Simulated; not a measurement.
**Worked sum: formation energy of the neutral N_Si + V_Si in Si (diamond, Fd-3m)**

Consider the formation energy of the neutral N_Si + V_Si in Si (diamond, Fd-3m). Reaction: 62 Si (diamond) + 1/2 N2 (gas) → cell A.

A: a supercell of 64 sites of Si (diamond, Fd-3m) with one empty Si site amid 3 Si and the N; N on a Si site (3 Si at 1.86 Å); the closest two of these centres are 2.9 Å apart; an odd number of electrons; spin state with PBE: net moment 0.4 μB a cell. This fractional moment means partly filled levels in a small periodic cell (2×2×2 k-mesh, threefold symmetry R3m kept); the isolated neutral centre, with its odd electron, would have a whole-number moment, such as 1 μB, and may distort to lower symmetry. The energy below is that of the fractional state.

Setting: static, neutral cells (PAW) whose structures rest at the PBE level. The program runs with its default PAW set. Larger cells are relaxed from a start prepared with the learned potential CHGNet till forces fall under 0.03 eV/Å, which some starts already meet. A dispersion term (D3(BJ), or D4 for r2SCAN) was computed beside these levels and is taken off wherever the name lacks it. Space groups of crystals are read within 0.01 Å. Spin states are those reached from the starting moments, not proven ground states. Mesh and cell size may move defect energies by 0.1 eV or more.

Total energies of the cells in eV, at zero smearing width. They compare only within one column; the weights balance every element.

| cell | atoms | weight | PBE |
|---|---|---|---|
| A: Si:N_Si + V_Si | 63 | +1 | -39800.89880 |
| Si (diamond) | 64 | −31/32 | -40691.69042 |
| N2 (gas) | 2 | −1/2 | -768.02626 |

PBE: (-39800.89880) − 31/32 × (-40691.69042) − 1/2 × (-768.02626) = 3.189 eV.
